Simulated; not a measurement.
Starting structure for a constructed model of the (0001) surface of hcp Ti, a layer of W in place of the second plane (bottom of the slab: a bare face, its two planes held).

```xyz
6
Lattice="2.9386 0.0000 0.0000 -1.4693 2.5449 0.0000 0.0000 0.0000 28.0000" Properties=species:S:1:pos:R:3 pbc="T T T"
Ti     1.4693     0.8483     8.1736
Ti     0.0000     1.6966    10.4994
Ti     1.4693     0.8483    12.8251
Ti     0.0000     1.6966    15.1509
W      1.4693     0.8483    17.4886
Ti     0.0000     1.6966    19.8264
```

Calculation: PBE (plane waves to 420 eV, PAW).

Model: 6-atom slab, 11.7 Å thick at the start, 15x15x1 mesh, Fermi-Dirac 0.1 eV, dipole correction, 2 atoms held, the rest relaxed; held to the start's symmetry, so lower structures may exist; no spin, no spin-orbit, no U. Held atoms (counted from 1): 1, 2.

Problem. Which atoms move most when this structure relaxes, how far, and what energy is gained?

Solution. the energy falls by 0.035 eV. It is one candidate, not shown to be the stable structure of the face. Moves over a fifth of the largest (Å, atoms counted from 1):

| atom | Δx | Δy | Δz |
|---|---|---|---|
| Ti6 | 0.00 | 0.00 | -0.17 |
| Ti4 | 0.00 | 0.00 | 0.05 |
| Ti3 | 0.00 | 0.00 | 0.04 |

Path of the relaxation:

```json
[
 {"step": "1", "E − E_final (eV)": "0.035", "largest force component (eV/Å)": "0.392"},
 {"step": "2", "E − E_final (eV)": "0.005", "largest force component (eV/Å)": "0.225"},
 {"step": "3", "E − E_final (eV)": "0.001", "largest force component (eV/Å)": "0.071"},
 {"step": "4", "E − E_final (eV)": "0.000", "largest force component (eV/Å)": "0.037"},
 {"step": "5", "E − E_final (eV)": "0.000", "largest force component (eV/Å)": "0.002"}
]
```
